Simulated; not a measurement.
Density of states of a (001) slab of La (cut from a parent of space group no. 194; 4 atoms in the cell).

```yaml
crystal:
  lattice:
    - [3.78796, 0.00000, 0.00000]
    - [-1.89398, 3.28047, 0.00000]
    - [0.00000, 0.00000, 25.03100]
  atoms:
    - { symbol: La, position: [0.00000, 0.00000, 0.68040] }
    - { symbol: La, position: [0.00000, 0.00000, 0.43987] }
    - { symbol: La, position: [0.33333, 0.66667, 0.31960] }
    - { symbol: La, position: [0.66667, 0.33333, 0.56013] }
```

Method: PBE, PAW files (plane waves).

SCF settings: basis.ecutwfc = 420 eV; kpoints.mp_grid.grid = 13 13 1; hamiltonian.xc = pbe; hamiltonian.pseudopotentials = {kind: paw} (an earlier, softer set of the program's PAW files); scf.occupations.method = gaussian; scf.occupations.width = 0.05 eV. Keys of the DOS step: output.dos.nscf_kmesh.grid = 26 26 1.

The starting cell comes from a database of computed structures (which also holds hypothetical and non-ambient phases and stackings), without a prior relaxation at this level. The slab is cut from that crystal, and its faces are unrelaxed. Its lattice was rescaled in the plane by a random factor within 2.5 % of one. The two faces of this cut differ, and no dipole correction was used.

Total DOS (both spins), as means of the tabulated values in each energy bin; the zero is the program's Fermi level or highest filled level, and the curve is cut to this window:

```
E (eV) | states/eV/cell
    -7.75 |  0.00
    -7.25 |  0.00
    -6.75 |  0.00
    -6.25 |  0.00
    -5.75 |  0.00
    -5.25 |  0.00
    -4.75 |  0.00
    -4.25 |  0.00
    -3.75 |  0.00
    -3.25 |  0.00
    -2.75 | # 0.29
    -2.25 | ## 0.63
    -1.75 | ####### 2.26
    -1.25 | ##################### 7.00
    -0.75 | ##################### 6.94
    -0.25 | ##################### 6.82
     0.25 | ############################## 9.78
```

Around zero the curve holds about 7.6 states/eV/cell.

Keys are those of the program.
